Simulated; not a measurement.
# Convergence test for SnTe2 (Ibam, 6 atoms in the cell)

```xyz
6
Lattice="-3.6020 6.1485 3.5590 3.6020 -6.1485 3.5590 3.6020 6.1485 -3.5590" Properties=species:S:1:pos:R:3 pbc="T T T"
Te     2.0978     4.6950     3.5590
Te     1.5042    -1.4535     3.5590
Te     2.0978     7.6020     0.0000
Te     1.5042     1.4535     0.0000
Sn     0.0000     0.0000     5.3385
Sn     0.0000     0.0000     1.7795
```

Computed with PBE (plane waves, PAW).

The starting cell was generated: these elements placed on a structure prototype, without a prior relaxation; it need not be a known phase or ordering of this composition. Spin-orbit coupling is off. The program's pressure includes its estimate of the finite-basis (Pulay) stress.

Held fixed: basis.ecutwfc = 420 eV; hamiltonian.xc = pbe; hamiltonian.pseudopotentials = {kind: paw} (the program's default PAW files); scf.occupations.method = cold; scf.occupations.width = 0.1 eV.

ΔF is the free energy per atom less that of the last row (13 13 13).

| kpoints.mp_grid.grid | ΔF (meV/atom) | pressure (GPa) | largest force (eV/Å) | gap on the mesh (eV) | k-points | iterations |
|---|---|---|---|---|---|---|
| 1 1 1 | 3.5 | 1.38 | 0.705 | 1.904 | 1 | 8 |
| 2 2 2 | 4.5 | 1.39 | 0.602 | 1.024 | 5 | 7 |
| 3 3 3 | -0.16 | 1.35 | 0.580 | 1.188 | 8 | 7 |
| 4 4 4 | 0.05 | 1.35 | 0.582 | 1.009 | 18 | 7 |
| 5 5 5 | 0.00 | 1.35 | 0.582 | 1.074 | 27 | 7 |
| 6 6 6 | 0.00 | 1.35 | 0.582 | 1.013 | 46 | 7 |
| 7 7 7 | 0.00 | 1.35 | 0.582 | 1.035 | 64 | 7 |
| 9 9 9 | 0.00 | 1.35 | 0.582 | 1.024 | 125 | 7 |
| 10 10 10 | 0.00 | 1.35 | 0.582 | 1.004 | 171 | 7 |
| 13 13 13 | 0.00 | 1.35 | 0.582 | 1.014 | 343 | 7 |

Largest force within 0.005 eV/Å of the last row: from kpoints.mp_grid.grid = 3 3 3 on; the one before it is off by 0.019 eV/Å. The value it settles on is 0.582 eV/Å at this level of theory and with the other settings as held.

Pressure within 0.05 GPa of the last row: from kpoints.mp_grid.grid = 1 1 1 on, the coarsest one. The value it settles on is 1.35 GPa at this level of theory and with the other settings as held.

The gap is read on the k-point mesh of the run and can differ from the gap over the whole zone at this level.

Left out of this page: 1 run of the series stopped by limits of time or memory.

Keys are those of the program.
